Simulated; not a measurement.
A 65-atom cell of Li interstitial in zinc-blende BAs, charge +1, off equilibrium (a step of a relaxation). Level of theory: PBE, PAW (plane waves to 420 eV). 2×2×2 shifted k-points, no spin polarisation. The relaxation began from host sites, with small random moves. Other starts of this defect can end lower.

```
65
Lattice="9.619 0.000 0.000 0.000 0.000 -9.619 0.000 9.619 0.000" Properties=species:S:1:pos:R:3 pbc="T T T"
B      0.009    -0.039    -0.045
B     -0.056     2.398    -2.384
B      2.377     2.357     0.024
B      2.453    -0.030    -2.425
As     1.144     3.617    -1.193
As     1.173     1.173    -3.563
As     3.555     1.226    -1.184
As     3.606     3.604    -3.599
B      0.051     4.778    -0.002
B     -0.018     7.271    -2.409
B      2.456     7.184     0.007
B      2.363     4.771    -2.425
As     1.207     8.473    -1.223
As     1.205     6.008    -3.615
As     3.615     6.008    -1.203
As     3.603     8.420    -3.614
B      0.053    -0.008    -4.782
B     -0.021     2.354    -7.190
B      2.377     2.418    -4.861
B      2.353     0.024    -7.194
As     1.204     3.613    -6.005
As     1.224     1.256    -8.430
As     3.602     1.201    -6.019
As     3.614     3.611    -8.420
B      0.009     4.810    -4.812
B     -0.002     7.214    -7.223
B      2.406     7.209    -4.802
B      2.408     4.817    -7.217
As     1.207     8.424    -6.012
As     1.200     6.014    -8.408
As     3.606     6.007    -6.005
As     3.612     8.409    -8.418
B      4.806    -0.056     0.021
B      4.828     2.348    -2.412
B      7.241     2.446     0.034
B      7.258    -0.040    -2.417
As     6.010     3.609    -1.211
As     6.017     1.195    -3.609
As     8.374     1.208    -1.244
As     8.418     3.612    -3.600
B      4.804     4.810     0.007
B      4.810     7.210    -2.397
B      7.215     7.214     0.009
B      7.214     4.803    -2.410
As     6.006     8.415    -1.195
As     6.003     6.009    -3.606
As     8.413     6.007    -1.196
As     8.419     8.411    -3.600
B      4.816    -0.002    -4.804
B      4.818     2.403    -7.217
B      7.221     2.408    -4.814
B      7.220    -0.006    -7.218
As     6.019     3.607    -6.006
As     6.013     1.205    -8.425
As     8.415     1.209    -6.018
As     8.410     3.608    -8.411
B      4.810     4.809    -4.818
B      4.816     7.211    -7.219
B      7.213     7.213    -4.818
B      7.211     4.807    -7.222
As     6.005     8.416    -6.006
As     6.020     6.013    -8.413
As     8.420     6.004    -6.009
As     8.409     8.419    -8.413
Li     1.188     1.256    -1.179
```

Problem. Which atoms (counted from 1) feel the largest forces, and how much energy is released by the end of this relaxation?

Solution. 
```json
[
 {"atom": "As13", "Fx": "0.54", "Fy": "-2.46", "Fz": "0.16", "size (eV/Å)": "2.52"},
 {"atom": "As22", "Fx": "-1.15", "Fy": "-1.46", "Fz": "1.67", "size (eV/Å)": "2.50"},
 {"atom": "As7", "Fx": "2.26", "Fy": "-0.95", "Fz": "-0.23", "size (eV/Å)": "2.46"},
 {"atom": "B3", "Fx": "0.86", "Fy": "1.96", "Fz": "-0.06", "size (eV/Å)": "2.14"},
 {"atom": "As6", "Fx": "0.76", "Fy": "0.73", "Fz": "-1.67", "size (eV/Å)": "1.97"},
 {"atom": "B9", "Fx": "-1.14", "Fy": "0.73", "Fz": "0.52", "size (eV/Å)": "1.45"}
]
```
Relaxation lowers the energy by 1.14 eV.
